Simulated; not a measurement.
rock salt SnTe, (001) cell, strained to PbSe (held in plane at the lattice of PbSe): strain -2.98 and -2.98 % in plane, +0.11 % along the normal after relaxing.

```yaml
crystal:
  lattice:
    - [4.39734, 0.00000, 0.00000]
    - [0.00000, 4.39734, 0.00000]
    - [0.00000, 0.00000, 6.41737]
  atoms:
    - { symbol: Sn, position: [0.00000, 0.00000, 0.00000] }
    - { symbol: Te, position: [0.50000, 0.50000, 0.00000] }
    - { symbol: Sn, position: [0.50000, 0.50000, 0.50000] }
    - { symbol: Te, position: [0.00000, 0.00000, 0.50000] }
```

Methods: PBE (plane waves to 420 eV, PAW); PBE with spin-orbit coupling (plane waves to 420 eV, PAW); HSE06 (plane waves to 420 eV, PAW). Geometries and values that name no level are of the first. Values not marked SOC have no spin–orbit coupling. Its k-point mesh 7×7×5, Fermi–Dirac width 0.01 eV. HSE06 ran on meshes of its own (5×5×3); its edges and gaps are taken over the mesh and over extra points off it, mostly where PBE has its edges.

All levels ran on one geometry.

```tsv
level	mesh	gap (eV)	valence edge over the mean potential (eV)	conduction edge (eV)
PBE	7×7×5	under 0.05	–	–
HSE06	5×5×3	?	?	?
PBE+SOC	7×7×5	0.13	1.50	1.63
```

Task: Some entries are withheld; supply them.

Result: 
- HSE06, gap (eV): 0.18
- HSE06, valence edge over the mean potential (eV): 1.52
- HSE06, conduction edge (eV): 1.71
